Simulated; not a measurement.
H on the 1x1 (10-10) surface of wurtzite ZnO (cut with top plane O + Zn), one in a 2x1 cell, started at the site 'top O'

Computed with PBE (plane waves to 420 eV, PAW).

Model: 33-atom slab, 9.4 Å thick at the start under the adsorbate (thin: gaps and levels are the slab's own), 3x4x1 mesh, Fermi-Dirac 0.01 eV, dipole correction, 16 atoms held, the rest relaxed; start symmetry kept, larger cells not searched; spin-polarised, no spin-orbit, no U, no dispersion correction. The starting moment vanished. At the end it is bonded to O. In PBE it is, or lies within 0.03 eV of, the lowest of the starts that converged.

```json
{
 "adsorption energy against ½ H2(g)": "-0.006 eV",
 "change_of_the_step_from_the_bottom_to_the_top_vacuum_level_against_the_clean_slab": "-1.62 eV",
 "energy_released_by_relaxation": "0.61 eV",
 "height of the binding atom over the mean of the host atoms within 0.3 Å of the top one": "0.908 Å",
 "magnetic_moment_of_the_cell": "0.00 μB",
 "nearest_host_atoms_of_the_binding_atom": "O at 0.98 Å, Zn at 2.56 Å, Zn at 2.63 Å",
 "largest_move_of_a_host_atom": "0.21 Å",
 "cost": "roughly 18 core-minutes"
}
```

A negative adsorption energy would mean that the adsorbate is more stable on the surface than in its reference. Here it is too close to zero for its sign to count: the cell has an odd number of electrons and no moment, so a band is partly filled, and the 3x4x1 mesh samples it coarsely.
